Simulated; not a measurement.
The parent structure is Mg$_{2}$Sn (space group Fm-3m, No. 225; a = 6.746 Å).

The change: Ca takes the place of Mg on all its sites, then cell and atoms are relaxed.

Levels (PAW): PBEsol (420 eV, scalar-relativistic without spin-orbit coupling); PBEsol+SOC (420 eV, with spin-orbit coupling).

The geometry is relaxed with PBEsol.

| Quantity | Value |
|---|---|
| PBEsol lowest conduction level above the VBM at special points | X 0.61 eV; U 1.04 eV; K 1.04 eV; W 1.27 eV |
| PBEsol gap character | indirect, L → X |
| PBEsol pressure | 0.0 kbar |
| PBEsol smallest direct gap | 0.66 eV |

Task: What does PBEsol+SOC give at this geometry for the lowest conduction level above the VBM at special points, gap character, pressure and smallest direct gap?

Result: The lowest conduction level above the VBM at special points changes from X 0.61 eV; U 1.04 eV; K 1.04 eV; W 1.27 eV to X 0.51 eV; U 0.93 eV; K 0.93 eV; W 1.16 eV; the gap character remains indirect, L → X; the pressure is nearly the same (0.0 kbar against -0.3 kbar); the smallest direct gap decreases by 0.094 eV (0.66 eV → 0.56 eV).

Single points use the geometry relaxed with PBEsol. The spin-orbit shifts are approximate. Whether these cells are dynamically stable was not tested. For Ca2Sn in this form, whether it has been made was not checked.
